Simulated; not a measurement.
Reference: TlBr (Pm-3m), r2SCAN+D4 with spin-orbit coupling, rigid bands (plane waves, PAW); axes and stresses refer to this cell.

```yaml
crystal:
  lattice:
    - [3.99142, 0.00000, 0.00000]
    - [0.00000, 3.99142, 0.00000]
    - [0.00000, 0.00000, 3.99142]
  atoms:
    - { symbol: Tl, position: [0.00000, 0.00000, 0.00000] }
    - { symbol: Br, position: [0.50000, 0.50000, 0.50000] }
```

The electron conductivity mass comes out as 0.33 mₑ, the band gap is 1.62 eV and the hole conductivity mass is 0.46 mₑ.

Task: Change: uniaxial stress along [110] of 2 GPa (compression positive). What happens to electron conductivity mass, band gap, hole conductivity mass?

Result: electron conductivity mass moves little, to 0.33 mₑ; band gap decreases to 1.45 eV; hole conductivity mass drops to 0.44 mₑ.

Task: Change: uniaxial stress along [111] of -1 GPa (compression positive). What happens to electron conductivity mass, band gap, hole conductivity mass?

Result: electron conductivity mass rises to 0.34 mₑ; band gap increases to 1.79 eV; hole conductivity mass falls to 0.43 mₑ. The cell has left the CsCl type for a distorted rock-salt structure (73.8 Å³ per formula unit, against 63.6 Å³ unloaded), so these are values of another phase, not a small strain response.

Task: Change: uniaxial stress along [111] of -2 GPa (compression positive). What happens to electron conductivity mass, band gap, hole conductivity mass?

Result: electron conductivity mass moves little, to 0.33 mₑ; band gap decreases to 1.52 eV; hole conductivity mass drops to 0.44 mₑ. Here too the cell has gone over to a distorted rock-salt structure (73.7 Å³ per formula unit).

Task: Change: uniaxial stress along [111] of 2 GPa (compression positive). What happens to electron conductivity mass, band gap, hole conductivity mass?

Result: electron conductivity mass moves little, to 0.33 mₑ; band gap decreases to 1.52 eV; hole conductivity mass falls to 0.43 mₑ.

Task: Change: uniaxial stress zz = 1 GPa (compression positive). What happens to electron conductivity mass, band gap, hole conductivity mass?

Result: electron conductivity mass moves little, to 0.32 mₑ; band gap decreases to 1.57 eV; hole conductivity mass moves little, to 0.45 mₑ.

Task: Change: uniaxial stress zz = 2 GPa (compression positive). What happens to electron conductivity mass, band gap, hole conductivity mass?

Result: electron conductivity mass moves little, to 0.32 mₑ; band gap falls to 1.54 eV; hole conductivity mass moves little, to 0.46 mₑ.

Masses are for dilute carriers at 300 K, harmonic means over directions unless an axis is named. Stresses and pressures are the targets of the relaxation.  The structure type isn't held under load: tension along [111] turns the CsCl type into a distorted rock-salt type.
